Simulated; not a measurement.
Zinc-blende HgS held on (001) zinc-blende CdS takes an in-plane strain of -1.10 % and relaxes by +1.59 % along the normal; a/√2 of the free crystal is 4.237 Å.

All values below come from PBE (plane waves to 420 eV, PAW). Spin–orbit coupling is left out. Its k-point mesh 7×7×5, Fermi–Dirac width 0.01 eV.

Q: Find the Poisson ratio that this response implies and the critical thickness by Matthews and Blakeslee for 60° dislocations in a single layer, h = b (1 − ν/4) [ln(h/b) + 1] / [4π f (1 + ν)].

A: ε⊥/ε∥ = −2ν/(1 − ν) gives ν = 0.42 (an average over this finite strain, with about 0.1 % of mesh error in the strains). With b = a/√2 = 4.24 Å and f = 0.0110, iteration ends at h ≈ 75 Å. The formula is an equilibrium bound; grown layers often stay strained beyond it.
